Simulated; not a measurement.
# TaC, thickness series

Consider TaC in the rock salt structure (space group Fm-3m, No. 225; a = 4.476 Å). Axes: x, y, z lie along the cube axes.

Free-standing slabs (2 atom(s) a layer) normal to the z axis with 15 Å of vacuum; in-plane cell held at bulk.

Level of theory: PBE, PAW, 420 eV (without spin-orbit coupling).

Notes on the quantities. excess energy per area of both faces: slab less bulk energy over the cell's area: twice a surface energy; uncertain by up to 0.2 J/m²; layer's space group: with vacuum.

| case | excess energy per area of both faces | thickness between the outermost nuclei | layer's space group | shortest interatomic distance |
|---|---|---|---|---|
| base | – | – | – | 2.238 Å |
| 1 layer | – | – | P4/mmm (No. 123) | 2.238 Å |
| 2 layers | 3.4 J/m² | 2.29 Å | P4/nmm (No. 129) | 2.158 Å |
| 3 layers | 3.1 J/m² | 4.65 Å | P4/mmm (No. 123) | 2.086 Å |
| 4 layers | 3.1 J/m² | 6.82 Å | P4/nmm (No. 129) | 2.050 Å |
| 5 layers | 3.1 J/m² | 9.10 Å | P4/mmm (No. 123) | 2.108 Å |
| 6 layers | 2.9 J/m² | 11.31 Å | P4/nmm (No. 129) | 2.079 Å |
| 7 layers | 3.1 J/m² | 13.52 Å | P4/mmm (No. 123) | 2.065 Å |

The excess energy carries the mismatch between the slab's and the bulk's meshes. Whether these cells are dynamically stable was not tested. The final runs are not spin-polarised. An odd electron count without spin: TaC.
